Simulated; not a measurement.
Take TaN in the rock salt structure (space group Fm-3m, No. 225; a = 4.376 Å) as the base.

The change: Nb replaces 33.3 % of the Ta, ordered in a cell of 6 atoms (starting symmetry I4/mmm) and fully relaxed.

The other end (x = 1) is NbN in the rock salt structure (space group Fm-3m, No. 225): 10.50 Å³/atom, gap zero.

Levels (PAW): PBEsol (420 eV, no spin-orbit coupling); r2SCAN (500 eV, no SOC).

The geometry is relaxed with PBEsol.

| Item | Result |
|---|---|
| PBEsol pressure | 0.0 GPa |

With r2SCAN at the same geometry, the pressure goes from zero to 5.8 GPa.

Single points use the geometry relaxed with PBEsol. Their cutoffs differ, which shifts pressures a little. Each cell is one ordered arrangement of few atoms, which overstates ordering effects compared with a random alloy. Stability against distortions was not tested. All final runs are without spin polarisation. This is not the structure that TaN has at room temperature and ambient pressure.
